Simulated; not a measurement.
Take GaAgS₂ in the chalcopyrite structure (space group I-42d, No. 122) as the base.

```
GaAgS2
1.0
   -2.82565     2.82565     5.24939
    2.82565    -2.82565     5.24939
    2.82565     2.82565    -5.24939
Ag Ga S
2 2 4
Direct
  0.75000   0.25000   0.50000
  0.00000   0.00000   0.00000
  0.25000   0.75000   0.50000
  0.50000   0.50000   0.00000
  0.15673   0.12500   0.53173
  0.59327   0.62500   0.46827
  0.37500   0.84327   0.96827
  0.87500   0.40673   0.03173
```

Cartesian axes are those of the cell as printed.

The values are results of PBEsol/PAW, no SOC, not measurements.

Strains are applied to the cell and any free atomic positions relax; under biaxial strain the out-of-plane vector relaxes too.

One change was made to it. Results:

The band gap stays 0.93 eV; the energy rises by 9.5 meV/atom; the electron mass goes from 0.12 mₑ along c, 0.14 mₑ across (at Γ) to 0.12 mₑ out of plane, 0.14 mₑ in plane (at Γ).

### Question
Which of these changes matches the shifts?
A) biaxial strain +0.74 %, plane normal [001], relaxed out of plane
B) uniaxial strain ε_yy = +2.87 %
C) biaxial strain +3.42 %, plane normal [001], relaxed out of plane

### Answer
C, biaxial strain +3.42 %, plane normal [001], relaxed out of plane. For comparison, the energy relative to the base in the other runs: uniaxial strain ε_yy = +2.87 % gives +4.9 meV/atom; biaxial strain +0.74 %, plane normal [001], relaxed out of plane gives +0.5 meV/atom.

Effective masses come from finite differences of ±0.01 Å⁻¹. No phonon test of stability was made.
